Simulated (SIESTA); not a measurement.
# A self-consistent single point of IrO2 (P4_2/mnm, 6 atoms in the cell) with SIESTA

Computed with SIESTA with GGA PBE, numerical atomic orbitals TZP, PseudoDojo PBE standard norm-conserving potentials (rewritten from UPF to PSML).

The input file:

```
# files in the folder: Ir.psml O.psml (PseudoDojo PBE standard)
SystemName  IrO2
SystemLabel iro2

NumberOfAtoms                6
NumberOfSpecies              2
%block ChemicalSpeciesLabel
  1 77 Ir
  2 8 O
%endblock ChemicalSpeciesLabel
LatticeConstant              1.0 Bohr
%block LatticeVectors
     8.510396720    0.000000000    0.000000000
     0.000000000    8.510396720    0.000000000
     0.000000000    0.000000000    6.000710035
%endblock LatticeVectors
AtomicCoordinatesFormat      Ang
%block AtomicCoordinatesAndAtomicSpecies
     2.251754000    2.251754000    1.587719500  1
     0.000000000    0.000000000    0.000000000  1
     3.113455221    3.113455221    0.000000000  2
     1.390052779    1.390052779    0.000000000  2
     3.641806779    0.861701221    1.587719500  2
     0.861701221    3.641806779    1.587719500  2
%endblock AtomicCoordinatesAndAtomicSpecies

XC.functional                GGA
XC.authors                   PBE
PAO.BasisSize                TZP
PAO.EnergyShift              0.01 Ry
MeshCutoff                   400 Ry
%block kgrid.MonkhorstPack
    5   0   0  0.0
    0   5   0  0.0
    0   0   7  0.0
%endblock kgrid.MonkhorstPack
OccupationFunction           MP
OccupationMPOrder            1
ElectronicTemperature        136.0 meV

MaxSCFIterations             150
SCF.Mixer.Method             Pulay
SCF.Mixer.Weight             0.1
SCF.Mixer.History            6
SCF.DM.Tolerance             1.0E-04
Diag.ParallelOverK           true
WriteForces                  true
```

Output, abridged:

```
reinit: Reading from file input.fdf

reinit: System Name: IrO2
reinit: System Label: iro2

coor:   Atomic-coordinates input format  =     Cartesian coordinates
coor:                                          (in Angstroms)

siesta: Atomic coordinates (Bohr) and species
siesta:      4.25520   4.25520   3.00036  1        1
siesta:      0.00000   0.00000   0.00000  1        2
siesta:      5.88358   5.88358   0.00000  2        3
siesta:      2.62682   2.62682   0.00000  2        4
siesta:      6.88202   1.62838   3.00036  2        5
siesta:      1.62838   6.88202   3.00036  2        6

siesta: System type = bulk

initatomlists: Number of atoms, orbitals, and projectors:      6   118   116

siesta: ******************** Simulation parameters ****************************
redata: Spin configuration                          = none
redata: Time-Reversal Symmetry                      = T
redata: Number of Atomic Species                    =        2
redata: Mesh Cutoff                                 =   400.0000 Ry
redata: Net charge of the system                    =     0.0000 |e|
redata: Min. number of SCF Iter                     =        0
redata: Max. number of SCF Iter                     =      150
redata: SCF convergence failure will abort job
redata: SCF mix quantity                            = Hamiltonian
redata: Mix DM or H after convergence               =   F
redata: Recompute H after scf cycle                 =   F
redata: Mix DM in first SCF step                    =   T
redata: No kicks to SCF
redata: DM Mixing Weight for Kicks                  =     0.5000
redata: Require Harris convergence for SCF          =   F
redata: Harris energy tolerance for SCF             =     0.000100 eV
redata: Require DM convergence for SCF              =   T
redata: DM tolerance for SCF                        =     0.000100
redata: Require EDM convergence for SCF             =   F
redata: EDM tolerance for SCF                       =     0.001000 eV
redata: Require H convergence for SCF               =   T
redata: Hamiltonian tolerance for SCF               =     0.001000 eV
redata: Require (free) Energy convergence for SCF   =   F
redata: (free) Energy tolerance for SCF             =     0.000100 eV
redata: Using DFT-D3 dispersion                     =   F
redata: Using Saved Data (generic)                  =   F
redata: Method of Calculation                       = Diagonalization
redata: Electronic Temperature                      =  1578.2145 K
redata: Number of TDED substeps                     =        3
redata: Dynamics option                             = Single-point calculation
redata: Save all siesta data in one NC              =   F
redata: ***********************************************************************

%block SCF.Mixers
  Pulay
%endblock SCF.Mixers

%block SCF.Mixer.Pulay
  # Mixing method
  method pulay
  variant stable

  # Mixing options
  weight 0.1000
  weight.linear 0.1000
  history 6
%endblock SCF.Mixer.Pulay

DM_history_depth set to one: no extrapolation allowed by default for geometry relaxation
Size of DM history Fstack: 1
Total number of electrons:    58.000000
Total ionic charge:    58.000000

* ProcessorY, Blocksize:    1  64

* Orbital distribution balance (max,min):   118   118

 Kpoints in:          100 . Kpoints trimmed:           88

siesta: k-grid: Number of k-points = 88
siesta: k-points from Monkhorst-Pack grid
siesta: k-cutoff (effective) =    11.114 Ang
siesta: k-point supercell and displacements
siesta: k-grid:     5     0     0      0.000
siesta: k-grid:     0     5     0      0.000
siesta: k-grid:     0     0     7      0.000

diag: Algorithm                                     = D&C
diag: Parallel over k                               =   F
diag: Use parallel 2D distribution                  =   F
diag: Parallel block-size                           = 64
diag: Parallel distribution                         =     1 x     1
diag: Used triangular part                          = Lower
diag: Absolute tolerance                            =  0.100E-15
diag: Orthogonalization factor                      =  0.100E-05
diag: Memory factor                                 =  1.0000

superc: Internal auxiliary supercell:     5 x     5 x     5  =     125
superc: Number of atoms, orbitals, and projectors:    750  14750  14500

                        Single-point calculation

superc: Internal auxiliary supercell:     5 x     5 x     5  =     125
superc: Number of atoms, orbitals, and projectors:    750  14750  14500

outcell: Unit cell vectors (Ang):
        4.503508    0.000000    0.000000
        0.000000    4.503508    0.000000
        0.000000    0.000000    3.175439

outcell: Cell vector modules (Ang)   :    4.503508    4.503508    3.175439
outcell: Cell angles (23,13,12) (deg):     90.0000     90.0000     90.0000
outcell: Cell volume (Ang**3)        :     64.4029
new_DM -- step:     1
Initializing Density Matrix...

Attempting to read DM from file... Failed...
DM filled with atomic data:

InitMesh: MESH = 60 x 60 x 40 = 144000
InitMesh: Mesh cutoff (required, used) =   400.000   438.545 Ry

stepf: Methfessel-Paxton step function
       Using Hermite-Gauss polynomials of order  1

        iscf     Eharris(eV)        E_KS(eV)     FreeEng(eV)     dDmax    Ef(eV) dHmax(eV)
   scf:    1    -8018.478786    -8033.361063    -8033.360640  1.005040 -0.542985 19.163140
   scf:    2    -8058.487194    -8046.797028    -8046.798077  0.171229 -1.238736 13.818098
   scf:    3    -8059.718518    -8058.902580    -8058.914400  0.268111 -2.506653  2.182049
   scf:    4    -8038.056199    -8052.196288    -8052.197984  0.241846 -2.264730  8.672045
   scf:    5    -8062.092446    -8059.320139    -8059.329921  0.143807 -2.922627  0.828466
   scf:    6    -8059.180716    -8059.332472    -8059.343480  0.029252 -3.030807  0.814208
   scf:    7    -8059.404524    -8059.378249    -8059.389220  0.011828 -2.950013  0.157936
   scf:    8    -8059.378461    -8059.378389    -8059.389285  0.002228 -2.961916  0.202993
   scf:    9    -8059.383223    -8059.382225    -8059.392959  0.003435 -2.945826  0.004502
   scf:   10    -8059.382176    -8059.382207    -8059.392931  0.000238 -2.944583  0.018721
   scf:   11    -8059.382211    -8059.382220    -8059.392961  0.000415 -2.945829  0.000080
   scf:   12    -8059.382220    -8059.382220    -8059.392961  0.000004 -2.945831  0.000043

SCF Convergence by DM+H criterion
max |DM_out - DM_in|         :     0.0000036418
max |H_out - H_in|      (eV) :     0.0000428520
SCF cycle converged after 12 iterations

Using DM_out to compute the final energy and forces

siesta: E_KS(eV) =            -8059.3822

siesta: E_KS - E_eggbox =     -8059.3822

siesta: Atomic forces (eV/Ang):
     1    0.000000    0.000000    0.000000
     2   -0.000000   -0.000000   -0.000000
     3    0.019093    0.019093   -0.000000
     4   -0.019093   -0.019093   -0.000000
     5   -0.019093    0.019093    0.000000
     6    0.019092   -0.019093    0.000000
   Tot   -0.000000   -0.000000    0.000000
   Max    0.019093
   Res    0.012728    sqrt( Sum f_i^2 / 3N )
   Max    0.019093    constrained

Stress tensor Voigt[x,y,z,yz,xz,xy] (kbar):      -20.09      -20.09      -21.75       -0.00       -0.00        0.00
(Free)E + p*V (eV/cell)    -8058.5632
Target enthalpy (eV/cell)    -8059.3930

siesta: Program's energy decomposition (eV):
siesta: Ebs     =     -1470.607299
siesta: Eions   =     10959.209493
siesta: Ena     =      1449.289103
siesta: Ekin    =      2957.552789
siesta: Enl     =        37.822056
siesta: Eso     =         0.000000
siesta: Edftu   =         0.000000
siesta: DEna    =        89.402525
siesta: DUscf   =         5.690014
siesta: DUext   =         0.000000
siesta: Ex      =     -1538.037543
siesta: Ec      =      -101.891671
siesta: Exc     =     -1639.929213
siesta: Eharris =     -8059.382220
siesta: Etot    =     -8059.382220
siesta: FreeEng =     -8059.392961

siesta: Stress tensor (static) (eV/Ang**3):
siesta:    -0.012537    0.000000   -0.000000
siesta:     0.000000   -0.012537   -0.000000
siesta:    -0.000000   -0.000000   -0.013578

siesta: Cell volume =         64.402934 Ang**3

siesta: Pressure (static):
siesta:                Solid            Molecule  Units
siesta:           0.00014033          0.00014260  Ry/Bohr**3
siesta:           0.01288417          0.01309301  eV/Ang**3
siesta:          20.64271997         20.97731821  kBar
```

The run converged in 12 iterations.

The starting cell comes from a database of computed structures (which also holds hypothetical and non-ambient phases and stackings), without a prior relaxation at this level. Its lattice was rescaled by a random factor within 2.5 % of one. Spin polarisation is off. Values carry the incompleteness of an atom-centred basis.

Cost on one core of a shared machine: roughly 40 s.
